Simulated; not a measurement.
How the elastic constant C11 of AlB2-type AlB₂ moves with the method

No measured value is used here.

```
level (code)           value (GPa)  cell (Å³/atom)
---------------------  -----------  --------------
LDA                   588            8.25
BLYP                    …            8.79
PBE                   553            8.59
revPBE                  …            8.71
PBE-D3(BJ)            584            8.32
r²SCAN+rVV10          589            8.44
```

**Question.** Some entries are withheld; supply them.

**Answer.** 
- BLYP, value (GPa): 516
- revPBE, value (GPa): 540

PBE-D3(BJ): the dispersion coefficients are held fixed in the derivatives. Each level is taken at its own relaxed cell. Cutoffs differ between the levels. The program's density-functional and Hartree–Fock values are scalar-relativistic unless marked +SOC, with PAW data made under PBE.
